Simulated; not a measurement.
Starting structure for H on the (110) surface of silicon (H on every dangling bond; a constructed slab, bottom: 2 Si), one in a cell of 42 Å², started at the site 'top H'.

```
CELL_PARAMETERS angstrom
      7.73575     0.00000     0.00000
      0.00000     5.47000     0.00000
      0.00000     0.00000    31.50000
ATOMIC_POSITIONS crystal
  Si 0.25441 0.49780 0.34731
  Si 0.75441 0.49780 0.34731
  Si 0.00440 0.25284 0.34730
  Si 0.50440 0.25284 0.34730
  Si 0.00478 0.00013 0.40804
  Si 0.50478 0.00013 0.40804
  Si 0.25478 0.75047 0.40805
  Si 0.75478 0.75047 0.40805
  Si 0.25501 0.50022 0.46934
  Si 0.75501 0.50022 0.46934
  Si 0.00501 0.25039 0.46933
  Si 0.50501 0.25039 0.46933
  Si 0.00501 0.00022 0.53066
  Si 0.50501 0.00022 0.53066
  Si 0.25501 0.75039 0.53067
  Si 0.75501 0.75039 0.53067
  Si 0.25478 0.50013 0.59196
  Si 0.75478 0.50013 0.59196
  Si 0.00478 0.25047 0.59195
  Si 0.50478 0.25047 0.59195
  Si 0.00441 0.99780 0.65268
  Si 0.50441 0.99780 0.65268
  Si 0.25440 0.75284 0.65270
  Si 0.75440 0.75284 0.65270
  H  0.25457 0.65600 0.30831
  H  0.75457 0.65600 0.30831
  H  0.00453 0.09475 0.30829
  H  0.50453 0.09475 0.30829
  H  0.00457 0.15600 0.69169
  H  0.50457 0.15600 0.69169
  H  0.25453 0.59476 0.69171
  H  0.75453 0.59476 0.69171
  H  0.00457 0.15600 0.71647
```

Level of theory: PBE (plane waves to 420 eV, PAW).

Set-up: 33 atoms, 12.1 Å thick at the start with caps and adatoms under the adsorbate (thin: gaps and levels are the slab's own); mesh 3x4x1; 0.01 eV smearing; dipole correction on; 16 atoms held, the rest relaxed; no symmetry held; spin-polarised, no spin-orbit, no U, no dispersion correction. Held atoms (counted from 1): 1, 2, 3, 4, 5, 6, 7, 8, 9, 10, 11, 12, 25, 26, 27, 28.

**Question.** Which atoms move most when this structure relaxes, how far, and what energy is gained?

**Answer.** the energy falls by 1.25 eV; the adsorbate took H from the surface and left as H2. The run ends with a moment of 1.0 μB a cell. At the end no host atom lies within bonding distance. In PBE it is, or lies within 0.03 eV of, the lowest of the starts that converged. Moves over a fifth of the largest (Å, atoms counted from 1):

```
atom    Δx    Δy    Δz
----  ----  ----  ----
H33   0.00  0.72  1.82
H29   0.00  0.50  1.89
```

Path of the relaxation:

| step | E − E_final (eV) | largest force component (eV/Å) |
|---|---|---|
| 1 | 1.247 | 3.421 |
| 3 | 0.428 | 1.637 |
| 5 | 0.142 | 0.620 |
| 7 | 0.049 | 0.210 |
| 8 | 0.027 | 0.099 |
| 10 | 0.005 | 0.016 |
| 12 | 0.002 | 0.022 |
| 14 | 0.000 | 0.013 |
